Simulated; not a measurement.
Take InP in the zinc blende structure (space group F-43m, No. 216; a = 5.960 Å) as the base. Axes: x, y, z lie along the cube axes.

Calculations: PBE/PAW, without spin-orbit coupling.

Strains are applied to the cell and any free atomic positions relax; under biaxial strain the out-of-plane vector relaxes too.

One change was made to it. Results:

```json
[
 {"quantity": "energy relative to the base (free energy F)", "base": "0 meV/atom", "after": "+5.7 meV/atom"},
 {"quantity": "pressure (mean of the normal stresses, compression positive)", "base": "0.00 GPa", "after": "-1.35 GPa"}
]
```

Task: What was done to the base?
(A) biaxial strain +1.67 %, plane normal [111], relaxed out of plane
(B) biaxial strain −0.42 %, plane normal [111], relaxed out of plane
(C) biaxial strain −1.25 %, plane normal [111], relaxed out of plane
(D) biaxial strain −2.50 %, plane normal [111], relaxed out of plane
(E) biaxial strain +0.83 %, plane normal [111], relaxed out of plane

Result: A, biaxial strain +1.67 %, plane normal [111], relaxed out of plane. For comparison, the energy relative to the base in the other runs: biaxial strain +0.83 %, plane normal [111], relaxed out of plane gives +1.4 meV/atom; biaxial strain −2.50 %, plane normal [111], relaxed out of plane gives +14 meV/atom; biaxial strain −0.42 %, plane normal [111], relaxed out of plane gives +0.4 meV/atom; biaxial strain −1.25 %, plane normal [111], relaxed out of plane gives +3.4 meV/atom.

Whether these cells are dynamically stable was not tested.
